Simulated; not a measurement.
## How the band gap of PbS (model structure, started from the CdTe type, Fm-3m, No. 225, 6 atoms in the cell) moves with the method

No measured value is used here.

| level (code) | value (eV) | cell (Å³/atom) |
|---|---|---|
| LDA | … | 24.98 |
| PBEsol | 0.19 | 25.71 |
| PBE-D3(BJ) | 0.36 | 26.12 |
| r²SCAN | 0.69 | 26.66 |
| r²SCAN+rVV10 | … | 26.22 |
| G0W0@PBEsol | 0.48 | 25.74 |

Task: Complete the blanks.

Result: 
- LDA, value (eV): 0.06
- r²SCAN+rVV10, value (eV): 0.59

Computed values are for a static lattice. Levels without +SOC have no spin–orbit coupling; where heavier elements are present it shifts gaps, mostly down, and can invert bands.  G0W0@PBEsol: filled d or f shells below the valence bands can shift G0W0 gaps through exchange with them, which wasn't tested here. G0W0@PBEsol: the correction to the complete basis was taken at k points off the band edges. G0W0@PBEsol: a quasiparticle level at a band edge is in doubt. Values are at the level's own equilibrium cell; G0W0@PBEsol at the PBEsol cell. Cutoffs differ between the levels. The program's density-functional and Hartree–Fock values are scalar-relativistic unless marked +SOC, with PAW data made under PBE.

A model structure was made by putting elements into a prototype or built by hand; here it ended with the formula and space group of a phase in our tables.
